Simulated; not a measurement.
Step 4 of the relaxation of Ti on the Zr site in monoclinic ZrO2, charge 0: positions (Å) and forces (eV/Å). Level of theory: PBE, PAW (plane waves to 420 eV). 2×2×2 shifted k-points, no spin polarisation. The relaxation began from host sites, with small random moves.

```
96
Lattice="10.3789 0.0000 -0.0067 0.0000 10.4832 0.0000 -1.8011 0.0000 10.6067" Properties=species:S:1:pos:R:3:forces:R:3 pbc="T T T"
Ti     1.1093     0.2709     1.0698    0.3000    0.1394    0.3228
Zr     0.8072     2.3954     3.7818    0.1478   -0.1180   -0.0865
Zr     3.4733     2.8108     1.5418    0.0019    0.0568    0.0100
Zr     3.0485     5.0270     4.1782    0.0318   -0.1257    0.0085
O     -0.4393     0.9256     4.5164    0.0610    0.0748   -0.0245
O      0.0633     1.6403     1.8176    0.1886   -0.3074   -0.0872
O      1.4658     3.8874     5.1615    0.0511    0.0992    0.0714
O      1.9136     3.9858     2.5190   -0.0314    0.0044   -0.0150
O      2.4002     1.3242     2.8124   -0.2016    0.0949    0.0172
O      2.7475     1.2887     0.1739   -0.0372    0.0105    0.1016
O      4.2642     3.5331     3.4395    0.0249    0.0600    0.0463
O      4.7116     4.3137     0.7913    0.0389    0.0427   -0.0202
Zr     0.3346     0.2285     6.4236    0.0625    0.0144    0.0209
Zr    -0.1031     2.3864     9.0968    0.0983    0.0103   -0.0758
Zr     2.6067     2.8519     6.8441    0.0071    0.0771    0.0507
Zr     2.1457     5.0112     9.4963    0.0591   -0.0818    0.0019
O     -1.3094     0.8711     9.8738    0.0291    0.0847    0.0525
O     -0.8900     1.6856     7.1960    0.0026   -0.0572    0.0033
O      0.5663     3.8675    10.4731    0.0129    0.0517    0.0392
O      1.0169     3.9664     7.8237   -0.0401   -0.0221    0.0204
O      1.4707     1.2796     8.1146   -0.0022    0.0507   -0.0294
O      1.9104     1.3478     5.4566    0.0257   -0.0499   -0.0502
O      3.3750     3.5330     8.7462    0.0221   -0.0002   -0.0337
O      3.8192     4.3335     6.0904   -0.0375   -0.0269    0.0006
Zr     1.2477     5.4761     1.1169    0.0031   -0.0737   -0.0461
Zr     0.7839     7.6479     3.7588    0.0762   -0.0127    0.0103
Zr     3.4544     8.1411     1.5217    0.0227   -0.0834   -0.0649
Zr     3.0250    10.2755     4.1468    0.1050    0.0024    0.1204
O     -0.4276     6.1541     4.5023    0.0565    0.0889   -0.0361
O      0.0234     6.9507     1.8459   -0.1156    0.0483    0.0120
O      1.4570     9.1418     5.1474    0.0272    0.0241   -0.0121
O      1.8850     9.3084     2.4529   -0.0957    0.0132   -0.0305
O      2.3686     6.5526     2.7853   -0.0132   -0.0046   -0.0196
O      2.8260     6.5614     0.1342   -0.0332    0.1274    0.0097
O      4.2471     8.7879     3.4230   -0.0683    0.0409    0.0246
O      4.7373     9.5636     0.7874   -0.0575   -0.0065   -0.0793
Zr     0.3441     5.4760     6.4172    0.0812   -0.0271    0.0413
Zr    -0.1067     7.6265     9.0711    0.1239   -0.0109    0.0466
Zr     2.6041     8.1039     6.8311    0.0487   -0.0128    0.0302
Zr     2.1236    10.2518     9.5017   -0.0459   -0.0829    0.1394
O     -1.3295     6.1435     9.8087   -0.0234   -0.0057    0.0291
O     -0.8815     6.9397     7.1544   -0.0360    0.0330    0.0056
O      0.5557     9.1175    10.4609    0.0800   -0.0594   -0.1077
O      1.0158     9.2121     7.8126   -0.0321   -0.0060   -0.0308
O      1.4798     6.5244     8.0884   -0.0358   -0.0519   -0.0177
O      1.9242     6.5887     5.4350   -0.0141   -0.0006   -0.0161
O      3.3703     8.7940     8.7453    0.0924   -0.1024   -0.0285
O      3.8134     9.5705     6.0751    0.0321    0.0247    0.0205
Zr     6.4316     0.2269     1.1069   -0.0902    0.1059    0.0514
Zr     5.9742     2.3916     3.7612   -0.0428    0.0426   -0.0032
Zr     8.6840     2.8529     1.5187   -0.1274    0.0746    0.0368
Zr     8.2466     5.0131     4.1774   -0.1019   -0.0979   -0.0670
O      4.7628     0.9139     4.5019   -0.0321   -0.0310    0.0221
O      5.2084     1.7016     1.8577    0.0386   -0.0273   -0.0259
O      6.6592     3.8996     5.1634    0.0138   -0.0008   -0.0134
O      7.1185     3.9636     2.5062   -0.0107    0.0745    0.0244
O      7.5725     1.2825     2.7744    0.0234   -0.0426    0.0101
O      8.0250     1.3362     0.1259    0.0734   -0.0211    0.0339
O      9.4780     3.5253     3.4062   -0.0079   -0.0287   -0.0102
O      9.9267     4.2970     0.7776    0.0427    0.0750    0.0019
Zr     5.5292     0.2200     6.4115   -0.0862   -0.0206   -0.0534
Zr     5.0842     2.3767     9.0683   -0.0553    0.0841   -0.0111
Zr     7.7949     2.8454     6.8375   -0.0619    0.0204    0.0036
Zr     7.3352     5.0090     9.4878   -0.0145   -0.0616    0.0109
O      3.8474     0.9258     9.8202    0.0046   -0.0377    0.0425
O      4.3145     1.7017     7.1639    0.0024    0.0012   -0.0122
O      5.7593     3.8839    10.4789   -0.0045   -0.0136   -0.0667
O      6.2116     3.9598     7.8174    0.0100    0.0162   -0.0038
O      6.6772     1.2640     8.0941    0.0196   -0.0066    0.0112
O      7.1103     1.3466     5.4366    0.0589   -0.0249   -0.0243
O      8.5601     3.5150     8.7538   -0.0199   -0.0063   -0.0159
O      9.0267     4.3083     6.0724   -0.0298   -0.0119    0.0310
Zr     6.4071     5.4795     1.1091   -0.0952   -0.0373    0.0875
Zr     5.9657     7.6394     3.7473   -0.0300   -0.0488   -0.0366
Zr     8.6956     8.1007     1.5325   -0.1217   -0.2867    0.0607
Zr     8.2410    10.2633     4.1818   -0.1019   -0.0458   -0.0052
O      4.7585     6.1558     4.5057    0.0260    0.0657    0.0060
O      5.1871     6.9545     1.8552    0.0644    0.0040   -0.0171
O      6.6540     9.1373     5.1570    0.0030    0.0174    0.0266
O      7.1140     9.2132     2.5129   -0.0377    0.0000   -0.0223
O      7.5607     6.5260     2.7746    0.0377    0.0247   -0.0184
O      8.0101     6.5742     0.1274    0.0738    0.1265    0.0110
O      9.4650     8.7871     3.4196   -0.0832   -0.0026    0.0347
O      9.9742     9.5819     0.8053    0.2285    0.2829    0.0024
Zr     5.5346     5.4701     6.4117   -0.0110    0.0051    0.0149
Zr     5.0827     7.6361     9.0660   -0.0691    0.0028   -0.0852
Zr     7.7858     8.0916     6.8304   -0.0488   -0.0710   -0.0552
Zr     7.3758    10.2588     9.5066   -0.5457   -0.2490   -0.4471
O      3.8555     6.1556     9.8073    0.0291    0.0153    0.0102
O      4.3142     6.9549     7.1638    0.0054   -0.0167   -0.0326
O      5.7881     9.1351    10.4816    0.1407    0.0421    0.0068
O      6.2051     9.2009     7.8133    0.0255    0.0041    0.0569
O      6.6655     6.5092     8.0810   -0.0016    0.0409    0.0039
O      7.1176     6.5823     5.4232    0.0022    0.0312    0.0193
O      8.5604     8.7657     8.7371   -0.0508    0.0986    0.0570
O      9.0141     9.5618     6.0798   -0.0350   -0.0103    0.0039
```

The cell's energy here lies 0.051 eV above the relaxed end, reached after 7 steps.
